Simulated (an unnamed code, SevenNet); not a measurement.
# CsCl-type CuZn, formation enthalpy

Reference value: -0.124 eV/atom (measured, temperature not stated, no zero-point or thermal correction; as tabulated in Nepal et al. (2020), arXiv:2007.11150).

### Question
What do SevenNet-0, LDA, PBE, PBEsol, PBE-D3(BJ), PBE-D4, r²SCAN, B3LYP (VWN-RPA form), HSE06, PBE0, r²SCAN0, Hartree–Fock give, and how far is each from the reference?

### Answer

```
level (code)                   value (eV/atom)  difference (eV/atom)
-----------------------------  ---------------  --------------------
SevenNet-0                              -0.084                +0.040
LDA (unnamed code)                            -0.106                +0.018
PBE (unnamed code)                            -0.091                +0.033
PBEsol (unnamed code)                         -0.103                +0.021
PBE-D3(BJ) (unnamed code)                     -0.098                +0.026
PBE-D4 (unnamed code)                         -0.092                +0.032
r²SCAN (unnamed code)                         -0.108                +0.016
B3LYP (VWN-RPA form) (unnamed code)           -0.069                +0.055
HSE06 (unnamed code)                          -0.135                -0.011
PBE0 (unnamed code)                           -0.118                +0.006
r²SCAN0 (unnamed code)                        -0.129                -0.005
Hartree–Fock (unnamed code)                   -0.051                +0.073
```

Once the reference is moved by up to 0.050 eV/atom (a margin picked here for doubts on the reference and the settings, and for temperature and zero-point motion) and values within 0.010 eV/atom count as equal, the nearest can be r²SCAN0 (-0.005 eV/atom), PBE0 (+0.006 eV/atom), HSE06 (-0.011 eV/atom), r²SCAN (+0.016 eV/atom), LDA (+0.018 eV/atom), PBEsol (+0.021 eV/atom), PBE-D3(BJ) (+0.026 eV/atom), PBE-D4 (+0.032 eV/atom), PBE (+0.033 eV/atom), SevenNet-0 (+0.040 eV/atom) or B3LYP (VWN-RPA form) (+0.055 eV/atom).

The reference isn't brought to a static lattice, while the calculations are for one, so the differences are not the levels' errors alone.  B3LYP (VWN-RPA form), PBE0, r²SCAN0, Hartree–Fock: the run has no spin polarisation, so it can have missed a magnetic state. HSE06, B3LYP (VWN-RPA form), PBE0, r²SCAN0, Hartree–Fock: exact exchange on metals is sensitive to the k mesh, the more so where it is unscreened (all of these but HSE06), and can open a false gap. HSE06: the run warned that the count of filled bands differs between k points. Hartree–Fock: the cell is over a tenth larger than the published one: the level's own overestimate first of all, though another phase or state, or a fault of the published cell, is possible. Hartree–Fock: an element that serves as reference has a cell well above its measured volume. CuZn is taken at each level's own relaxed cell. HSE06: the energies of Zn and Cu come from single-point runs and that of CuZn from a relaxation, so part of its value can stem from this mismatch. Cutoffs differ between the levels. The unnamed code's density-functional and Hartree–Fock values are scalar-relativistic unless marked +SOC, with PAW data made under PBE.

Machine-learned potentials (SevenNet-0) are trained on DFT data: a solid inside that data is no test of them.

Differences are worked out from the printed values.

The unnamed code is an electronic-structure program.
